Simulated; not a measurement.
Consider Ni$_{3}$Pb$_{2}$S$_{2}$ (space group R-3m, No. 166; a = 5.557 Å, c = 13.508 Å (hexagonal axes); non-magnetic).

Level of theory: plane-wave PAW DFT at the PBEsol level (unnamed code 420 eV), no spin-orbit coupling.

For the base:

The pressure is 0.0 GPa.

One thing is altered: the cell is scaled by 0.9922 in all directions, atoms relaxed at fixed cell.

**Question.** How does this affect the energy relative to the base, pressure and largest internal atomic displacement?

**Answer.** The energy increases by 2.2 meV/atom; the pressure (mean of the normal stresses, compression positive) goes from zero to 1.8 GPa; the largest internal atomic displacement is 0.021 Å.

The cells carry an imposed strain or load. No phonon test of stability was made. Seeded moments were not kept for the base. The final runs are not spin-polarised.
